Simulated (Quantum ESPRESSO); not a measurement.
Output of a Quantum ESPRESSO run (abridged):

```
     Presently no symmetry can be used with electric field

     file Al.pbe-n-kjpaw_psl.1.0.0.UPF: wavefunction(s)  3S 3P renormalized
     file Co.pbe-n-kjpaw_psl.1.0.0.UPF: wavefunction(s)  4S 3D renormalized
     G-vector sticks info
     --------------------
     sticks:   dense  smooth     PW     G-vecs:    dense   smooth      PW
     Sum         921     615    187               102687    55953    8979

     bravais-lattice index     =            8
     lattice parameter (alat)  =       5.2336  a.u.
     unit-cell volume          =    1170.2692 (a.u.)^3
     number of atoms/cell      =            6
     number of atomic types    =            2
     number of electrons       =        36.00
     number of Kohn-Sham states=           22
     kinetic-energy cutoff     =      50.0000  Ry
     charge density cutoff     =     300.0000  Ry
     scf convergence threshold =      1.0E-10
     mixing beta               =       0.3000
     number of iterations used =            8  local-TF  mixing
     Exchange-correlation= SLA  PW   PBX  PBC
                           (   1   4   3   4   0   0   0)

     crystal axes: (cart. coord. in units of alat)
               a(1) = (   1.000000   0.000000   0.000000 )
               a(2) = (   0.000000   1.414213   0.000000 )
               a(3) = (   0.000000   0.000000   5.772601 )

     reciprocal axes: (cart. coord. in units 2 pi/alat)
               b(1) = (  1.000000  0.000000  0.000000 )
               b(2) = (  0.000000  0.707107  0.000000 )
               b(3) = (  0.000000  0.000000  0.173232 )

     ./Al.pbe-n-kjpaw_psl.1.0.0.UPF
     Pseudo is Projector augmented-wave + core cor, Zval =  3.0
     Shape of augmentation charge: PSQ
     Using radial grid of 1135 points,  6 beta functions with:
     Q(r) pseudized with 0 coefficients

     ./Co.pbe-n-kjpaw_psl.1.0.0.UPF
     Pseudo is Projector augmented-wave + core cor, Zval =  9.0
     Shape of augmentation charge: PSQ
     Using radial grid of 1193 points,  6 beta functions with:
     Q(r) pseudized with 0 coefficients

     atomic species   valence    mass     pseudopotential
     Al                3.00    26.98150     Al( 1.00)
     Co                9.00    58.93320     Co( 1.00)

     No symmetry found

   Cartesian axes

     site n.     atom                  positions (alat units)
         1        Al     tau(   1) = (   0.0000000   0.8035306   2.1664570  )
         2        Al     tau(   2) = (   0.0000000   0.0964239   2.8863003  )
         3        Al     tau(   3) = (   0.0000000   0.8035306   3.6061436  )
         4        Co     tau(   4) = (   0.5000000   0.0964239   2.1664570  )
         5        Co     tau(   5) = (   0.5000000   0.8035306   2.8863003  )
         6        Co     tau(   6) = (   0.5000000   0.0964239   3.6061436  )

     number of k points=    18  Methfessel-Paxton smearing, width (Ry)=  0.0200
                       cart. coord. in units 2pi/alat
        k(    1) = (   0.0000000   0.0000000   0.0000000), wk =   0.0571429
        k(    2) = (   0.0000000   0.1414214   0.0000000), wk =   0.1142857
        k(    3) = (   0.0000000   0.2828427   0.0000000), wk =   0.1142857
   [... 15 lines left out ...]

     Dense  grid:   102687 G-vectors     FFT dimensions: (  30,  45, 180)

     Smooth grid:    55953 G-vectors     FFT dimensions: (  24,  36, 135)

     Initial potential from superposition of free atoms

     starting charge      35.9925, renormalised to      36.0000

     negative rho (up, down):  1.160E-04 0.000E+00

     Adding external electric field

     Computed dipole along edir(3) :
        Dipole               -0.0000 Ry au,         -0.0000 Debye
        Dipole field         -0.0000 Ry au,

        Potential amp.        0.0000 Ry
        Total length         28.7009 bohr

     Self-consistent Calculation

     iteration #  1     ecut=    50.00 Ry     beta= 0.30
     Davidson diagonalization with overlap
     ethr =  1.00E-02,  avg # of iterations =  2.1

     negative rho (up, down):  7.682E-07 0.000E+00

     Adding external electric field

     Computed dipole along edir(3) :
        Dipole                0.0015 Ry au,          0.0037 Debye
        Dipole field          0.0000 Ry au,

        Potential amp.       -0.0009 Ry
        Total length         28.7009 bohr

     total energy              =    -604.55969059 Ry
     estimated scf accuracy    <       2.70024107 Ry

     iteration #  2     ecut=    50.00 Ry     beta= 0.30
     Davidson diagonalization with overlap
     ethr =  7.50E-03,  avg # of iterations =  1.3

     Adding external electric field

     Computed dipole along edir(3) :
        Dipole                0.0042 Ry au,          0.0107 Debye
        Dipole field          0.0000 Ry au,

        Potential amp.       -0.0026 Ry
        Total length         28.7009 bohr

     total energy              =    -604.74200447 Ry
     estimated scf accuracy    <       0.66283570 Ry

     iteration #  3     ecut=    50.00 Ry     beta= 0.30
     Davidson diagonalization with overlap
     ethr =  1.84E-03,  avg # of iterations =  1.8

     Adding external electric field

     Computed dipole along edir(3) :
        Dipole                0.0145 Ry au,          0.0368 Debye
        Dipole field          0.0002 Ry au,

        Potential amp.       -0.0089 Ry
        Total length         28.7009 bohr

     total energy              =    -604.66926376 Ry
     estimated scf accuracy    <       0.45041127 Ry

   [... 25 blocks of this kind left out ...]

     iteration # 29     ecut=    50.00 Ry     beta= 0.30
     Davidson diagonalization with overlap
     ethr =  2.31E-12,  avg # of iterations =  1.6

     negative rho (up, down):  1.507E-04 0.000E+00

     Adding external electric field

     Computed dipole along edir(3) :
        Dipole                0.0000 Ry au,          0.0001 Debye
        Dipole field          0.0000 Ry au,

        Potential amp.       -0.0000 Ry
        Total length         28.7009 bohr

     total energy              =    -604.70744856 Ry
     estimated scf accuracy    <          1.9E-10 Ry

     iteration # 30     ecut=    50.00 Ry     beta= 0.30
     Davidson diagonalization with overlap
     ethr =  5.28E-13,  avg # of iterations =  2.5

     negative rho (up, down):  1.515E-04 0.000E+00

     Adding external electric field

     Computed dipole along edir(3) :
        Dipole                0.0000 Ry au,          0.0001 Debye
        Dipole field          0.0000 Ry au,

        Potential amp.       -0.0000 Ry
        Total length         28.7009 bohr

     End of self-consistent calculation

          k = 0.0000 0.0000 0.0000 (  6985 PWs)   bands (ev):

    -8.5092  -6.2789  -3.7654  -1.3427  -0.8779  -0.6210  -0.6091  -0.6050
     0.2208   0.5429   0.8379   0.8468   0.9580   1.2385   1.3544   1.3983
     1.4062   1.4629   1.5936   1.7609   3.8512   5.5085

          k = 0.0000 0.1414 0.0000 (  6947 PWs)   bands (ev):

    -8.1140  -5.9002  -3.6725  -2.5345  -1.6332  -0.6648  -0.3708  -0.0830
     0.0703   0.4717   0.7911   0.7922   0.9205   1.1861   1.2567   1.2983
     1.5521   1.5827   1.6165   1.7452   2.8761   4.6894

   [... 16 blocks of this kind left out ...]

     the Fermi energy is     1.8704 ev

!    total energy              =    -604.70744856 Ry
     estimated scf accuracy    <          8.2E-11 Ry
     smearing contrib. (-TS)   =       0.00095781 Ry
     internal energy E=F+TS    =    -604.70840637 Ry

     The total energy is F=E-TS. E is the sum of the following terms:
     one-electron contribution =    -878.16179722 Ry
     hartree contribution      =     470.03417641 Ry
     xc contribution           =    -106.12553934 Ry
     ewald contribution        =     273.24135410 Ry
     electric field correction =       0.00000000 Ry
     one-center paw contrib.   =    -363.69660032 Ry

     convergence has been achieved in  30 iterations

     negative rho (up, down):  1.515E-04 0.000E+00

     Forces acting on atoms (cartesian axes, Ry/au):

     atom    1 type  1   force =     0.00000006    0.00000007   -0.03716970
     atom    2 type  1   force =     0.00000007    0.00000012   -0.00000420
     atom    3 type  1   force =     0.00000006    0.00000010    0.03716251
     atom    4 type  2   force =    -0.00000031   -0.00000034    0.01345271
     atom    5 type  2   force =     0.00000030    0.00000039    0.00000736
     atom    6 type  2   force =    -0.00000017   -0.00000034   -0.01344869

     Total force =     0.055897     Total SCF correction =     0.000037

   JOB DONE.
```

Task: Reconstruct the input of this run.

Result: Other spellings and defaults could give the same log, and not every line can be read from it. The input that was run (DFT, PBE, plane waves, PSlibrary PAW (PBE) pseudopotentials):

```fortran
&CONTROL
  calculation = 'scf'
  outdir = './out'
  pseudo_dir = './'
  tprnfor = .true.
  tefield = .true.
  dipfield = .true.
/
&SYSTEM
  ibrav = 8
  celldm(1) = 5.233590833
  celldm(2) = 1.41421348353
  celldm(3) = 5.77260058415
  nat = 6
  ntyp = 2
  ecutwfc = 50
  ecutrho = 300
  occupations = 'smearing'
  smearing = 'methfessel-paxton'
  degauss = 0.019992
  edir = 3
  emaxpos = 0.970
  eopreg = 0.05
  eamp = 0.0
/
&ELECTRONS
  conv_thr = 1.0d-10
  mixing_beta = 0.3
  mixing_mode = 'local-TF'
/
ATOMIC_SPECIES
Al    26.9815  Al.pbe-n-kjpaw_psl.1.0.0.UPF
Co    58.9332  Co.pbe-n-kjpaw_psl.1.0.0.UPF
ATOMIC_POSITIONS {bohr}
Al    0.000000000    4.205350620   11.338349491
Al    0.000000000    0.504643259   15.105714750
Al    0.000000000    4.205350620   18.873080008
Co    2.616795417    0.504643259   11.338349491
Co    2.616795417    4.205350620   15.105714750
Co    2.616795417    0.504643259   18.873080008
K_POINTS {automatic}
7 5 1  0 0 0
```

The starting cell comes from a database of computed structures (which also holds hypothetical and non-ambient phases and stackings), without a prior relaxation at this level. The slab is cut from that crystal, and its faces are unrelaxed. Its lattice was rescaled in the plane by a random factor within 2.5 % of one. Spin polarisation is off.
